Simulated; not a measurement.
Response to strain in TlBr

The parent structure is TlBr in the CsCl type structure (space group Pm-3m, No. 221; a = 3.8395 Å). Axes: x, y, z lie along the cube axes.

Strains are applied to the cell and any free atomic positions relax.

All numbers come from LDA, no spin-orbit coupling.

Notes on the quantities. energy relative to the base: free energy F.

```tsv
uniaxial strain ε_zz (%)	energy relative to the base (meV/atom)
0	0.0
0.5	0.1
1	0.5
1.5	1.0
2	?
2.5	2.7
3	3.8
```

Task: Fit ΔE = Aε² + Bε³ (ε in %) to the rows shown and predict the withheld row.

Result: Least squares on the printed values gives A = 0.483 and B = -0.020 meV/atom (largest residual 0.0 meV/atom); this predicts 1.8 meV/atom, and the run gives 1.7 meV/atom, in agreement.

No phonon test of stability was made.
